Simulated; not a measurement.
Consider Te (space group P3_121, No. 152; a = 4.521 Å, c = 5.954 Å; made of chains).

(Cell as relaxed with PBE.)

Levels (PAW): PBE (420 eV, spin-orbit coupling left out); r2SCAN (500 eV, spin-orbit coupling left out).

Each level relaxes its own structure.

| base | PBE | r2SCAN |
|---|---|---|
| volume per atom | 35.13 Å³ | 36.44 Å³ |
| lattice parameter a | 4.521 Å | 4.624 Å |
| band gap | 0.23 eV | 0.55 eV |

It is then changed as follows: Pt takes the place of Te on all its sites, then cell and atoms are relaxed.

```tsv
quantity	PBE	r2SCAN
space group	Pm-3m (No. 221)	?
shortest interatomic distance	2.624 Å	?
band gap	zero	?
```

### Question
Predict the r2SCAN column.

### Answer

- space group, r2SCAN: Pm-3m (No. 221)
- shortest interatomic distance, r2SCAN: 2.604 Å
- band gap, r2SCAN: zero

PBE's shortest interatomic distance lies 0.0205 Å above r2SCAN's (0.8 %); the two agree on the space group and band gap. Neither level is exact; r2SCAN is the comparison here, not a measurement.

Spin-orbit coupling, missing from the scalar runs, can matter with Te. Whether these cells are dynamically stable was not tested. As relaxed here, Pt is a hypothetical phase, not in the database extracts checked. All final runs are without spin polarisation. No dispersion term is included, though the crystal is made of layers, chains or molecules, so its spacings can come out too wide. The zero or small gap of Te can change with the level of theory.
